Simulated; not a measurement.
# A computed series for ZnF2: response to strain

Base system: ZnF2 in the rutile structure (space group P4_2/mnm, No. 136; a = 4.717 Å, c = 3.129 Å). Axes: x, y, z lie along a, b, c of the conventional cell.

Strains are applied to the cell and any free atomic positions relax; under biaxial strain the out-of-plane vector relaxes too.

Calculations: PBEsol, scalar-relativistic without spin-orbit coupling.

```json
[
 {"biaxial strain, plane normal [001], relaxed out of plane (%)": "-3", "out-of-plane strain (%)": "3.13"},
 {"biaxial strain, plane normal [001], relaxed out of plane (%)": "-2.4", "out-of-plane strain (%)": "2.46"},
 {"biaxial strain, plane normal [001], relaxed out of plane (%)": "-1.8", "out-of-plane strain (%)": "1.81"},
 {"biaxial strain, plane normal [001], relaxed out of plane (%)": "-1.2", "out-of-plane strain (%)": "1.18"},
 {"biaxial strain, plane normal [001], relaxed out of plane (%)": "-0.6", "out-of-plane strain (%)": "?"},
 {"biaxial strain, plane normal [001], relaxed out of plane (%)": "0", "out-of-plane strain (%)": "0.00"}
]
```

Problem. Fit ε⊥ = −νε + γε² (strains in %) to the rows shown and predict the withheld row.

Solution. Least squares on the printed values gives ν = 0.95 (the biaxial Poisson response) and γ = 0.032 (largest residual 0.00 %); this predicts 0.58 %, and the run gives 0.58 %, in agreement.

No phonon test of stability was made.
